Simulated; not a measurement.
## fluorite-like CuAl2 (1 1 1) on silicon (1 1 1) (film strained to the substrate, started from cuts of the bulks and a machine-learned relaxation)

A periodic stack without vacuum, fluorite-like CuAl2 (1 1 1) on silicon (1 1 1) (film strained to the substrate, started from cuts of the bulks and a machine-learned relaxation): substrate slab Si10, film Al6Cu3, surface cells [[0, -1], [1, -1]] and [[0, -1], [1, -1]], film strained by -5.4 and -5.4 %, outermost planes Si/Si and Al/Al as cut, which need not be the usual terminations and can put a slab off its formula.

The start was prepared with a machine-learned potential, and the result is one local minimum, with the in-plane cell held and forces under 0.04 eV/Å; the film can end far from its bulk form.

Levels used, each named beside its values: PBE (plane waves to 420 eV, PAW); r2SCAN (plane waves to 500 eV, PAW). Geometries and values that name no level are of the first. Scalar-relativistic, without spin–orbit coupling; the runs are not spin-polarised; PBE gaps are too small against experiment. Its k-point mesh 9×9×1, Fermi–Dirac width 0.05 eV.

* **interface area**: 13.0 Å²
* **period**: 26.50 Å
* **gaps between the outermost planes at the two interfaces**: 1.17 and 1.14 Å
* **Al–Si contacts across the interfaces within 1.22 times the sum of covalent radii**: 6, mean 2.51 Å
* **Cu–Si contacts across the interfaces within 1.22 times the sum of covalent radii**: 1, mean 2.33 Å
* **hole barrier (PBE, at the middle of a substrate layer that carries a field)**: 0.37 eV
* **electron barrier (PBE, at the middle of a substrate layer that carries a field)**: 0.24 eV
* **hole barrier (r2SCAN on the PBE geometry, at the middle of a substrate layer that carries a field)**: 0.46 eV
* **electron barrier (r2SCAN on the PBE geometry, at the middle of a substrate layer that carries a field)**: 0.33 eV
* **slope of the mean potential energy in the substrate**: -2.4 MV/cm × e

```
CELL_PARAMETERS angstrom
      3.86765     0.00044    -0.06697
      1.93396     3.34964     0.07096
      0.46835     1.45140    26.55392
ATOMIC_POSITIONS crystal
  Si 0.39378 0.30905 0.02305
  Si 0.42196 0.25651 0.11365
  Si 0.76533 0.56972 0.14316
  Si 0.79575 0.50739 0.23269
  Si 0.13925 0.82049 0.26235
  Si 0.16865 0.76035 0.35185
  Si 0.51215 0.07348 0.38163
  Si 0.54246 0.01160 0.47113
  Si 0.88604 0.32453 0.50074
  Si 0.91615 0.26293 0.58911
  Al 0.29078 0.51322 0.71247
  Al 0.59743 0.89992 0.63315
  Al 0.66746 0.75946 0.84161
  Al 0.97771 0.13892 0.77304
  Al 0.04636 0.00315 0.97995
  Al 0.35447 0.38541 0.90324
  Cu 0.94547 0.20383 0.67697
  Cu 0.32282 0.44865 0.80789
  Cu 0.69980 0.69521 0.93942
```
